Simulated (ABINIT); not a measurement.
ABINIT run on black phosphorus with one atom displaced (Cm, 4 atoms in the cell): self-consistent single point.

Method: PBE, norm-conserving pseudopotentials (PseudoDojo nc-sr-05 PBE standard) (plane waves; ABINIT).

The change in words: lattice scaled by 0.98; ngkpt: 4 4 3 → 6 6 5. Reference geometry:
```yaml
crystal:
  lattice:
    - [1.64672, -5.21380, 0.00000]
    - [1.64672, 5.21380, 0.00000]
    - [0.00000, 0.00000, 4.35810]
  atoms:
    - { symbol: P, position: [0.10170, 0.89830, 0.93087] }
    - { symbol: P, position: [0.39830, 0.60170, 0.41940] }
    - { symbol: P, position: [0.60170, 0.39830, 0.58060] }
    - { symbol: P, position: [0.89830, 0.10170, 0.08060] }
```

Reference input (self-consistent single point, DFT, PBE, plane waves, norm-conserving pseudopotentials (PseudoDojo nc-sr-05 PBE standard)): pseudos = [P.upf]; ecut = 22 Ha; ixc = 11; occopt = 3; tsmear = 0.00183747 Ha; ngkpt = 4 4 3; nshiftk = 1; shiftk = 0 0 0; potentials = PseudoDojo nc-sr-05 PBE standard; nband = 15; kptopt = 1; nstep = 50. This run's input differs from it in these lines:

```diff
@@ -3,6 +3,6 @@
 pseudos "P.upf"
-acell 10.3323985697 10.3323985697 8.2356154237
+acell 10.1257503137 10.1257503137 8.0709031153
 rprim
-         0.3011749142   -0.9535689126    0.0000000000
-         0.3011749142    0.9535689126    0.0000000000
+         0.3011748293   -0.9535689394    0.0000000000
+         0.3011748293    0.9535689394    0.0000000000
          0.0000000000    0.0000000000    1.0000000000
@@ -13,6 +13,6 @@
 xcart
-         1.6467250000    4.1533130800    4.0568376213
-         1.6467250000    1.0604869200    1.8277871400
-         1.6467250000   -1.0604869200    2.5303128600
-         1.6467250000   -4.1533130800    0.3512628600
+         1.6137900000    4.0702468184    3.9757008689
+         1.6137900000    1.0392771816    1.7912313972
+         1.6137900000   -1.0392771816    2.4797066028
+         1.6137900000   -4.0702468184    0.3442376028
       Angstrom
@@ -24,3 +24,3 @@
 kptopt 1
-ngkpt 4 4 3
+ngkpt 6 6 5
 nshiftk 1
```

Output, abridged:

```
--- !BeginCycle
solver: {iscf: 7, nstep: 50, nline: 4, wfoptalg: 0, }
tolerances: {tolvrs: 1.00E-10, }
...

     iter   Etot(hartree)      deltaE(h)  residm     vres2
 ETOT  1  -27.675319131234    -2.768E+01 5.214E-02 1.551E+01
 ETOT  2  -27.689642475838    -1.432E-02 1.211E-02 1.214E-01
 ETOT  3  -27.689661302794    -1.883E-05 1.159E-03 9.663E-03
 ETOT  4  -27.689662466000    -1.163E-06 8.180E-04 7.192E-04
 ETOT  5  -27.689662553958    -8.796E-08 5.447E-04 7.051E-05
 ETOT  6  -27.689662563245    -9.286E-09 3.515E-04 1.404E-06
 ETOT  7  -27.689662563421    -1.763E-10 2.072E-04 9.170E-08
 ETOT  8  -27.689662563433    -1.181E-11 1.859E-04 7.988E-09
 ETOT  9  -27.689662563434    -8.669E-13 1.071E-04 1.995E-10
 ETOT 10  -27.689662563434    -2.061E-13 8.921E-05 1.672E-11
 At SCF step   10       vres2   =  1.67E-11 < tolvrs=  1.00E-10 =>converged.

 Cartesian components of stress tensor (hartree/bohr^3)
  sigma(1 1)= -3.59499843E-04  sigma(3 2)= -2.29030307E-05
  sigma(2 2)= -3.25901124E-04  sigma(3 1)=  0.00000000E+00
  sigma(3 3)= -2.43290570E-04  sigma(2 1)=  0.00000000E+00

 ----iterations are completed or convergence reached----

 reduced coordinates (array xred) for    4 atoms
       0.101700000512      0.898300003989      0.930873004070
       0.398300001807      0.601700002694      0.419400001831
       0.601700002694      0.398300001807      0.580600002535
       0.898300003989      0.101700000512      0.080600000352
 cartesian forces (eV/Angstrom) at end:
    1     -0.00000000000000    -0.71769722042360    -0.18749326967562
   [... lines left out ...]
 Fermi (or HOMO) energy (eV) =   6.63823   Average Vxc (eV)= -10.13541
   [... lines left out ...]
total_energy        : -2.76896625634337E+01
total_energy_eV     : -7.53474036967467E+02
band_energy         : -1.90896691628361E-01
...

-Cartesian components of stress tensor (GPa)         [Pressure=  9.1077E+00 GPa]
- sigma(1 1)= -1.05768488E+01  sigma(3 2)= -6.73830313E-01
- sigma(2 2)= -9.58834048E+00  sigma(3 1)=  0.00000000E+00
- sigma(3 3)= -7.15785448E+00  sigma(2 1)=  0.00000000E+00

 Calculation completed.
```

The run converged in 10 iterations. Against the reference run the free energy rises by 14.9 meV/atom, the pressure goes from 3.12 to 9.11 GPa, the largest force goes from 0.602 to 0.940 eV/Å and no clean gap remains on the mesh (levels overlap or are partly filled), against 0.34 eV before. The lattice and the k-mesh changed together, so these differences mix the compression with the mesh error of the coarse 4 4 3 reference. The energy rise in particular is not the cost of compression alone, and the loss of the gap can't be put down to compression from these two runs.

The starting cell has typed, rounded lattice constants, without a prior relaxation at this level. Its lattice was rescaled by up to half a per cent. One atom was moved a little off its site on purpose. For this run, on top of that: lattice scaled by 0.98. With a pressure of about 9 GPa the cell is away from its equilibrium volume at this level.

Cost on one core of a shared machine: roughly 80 s.
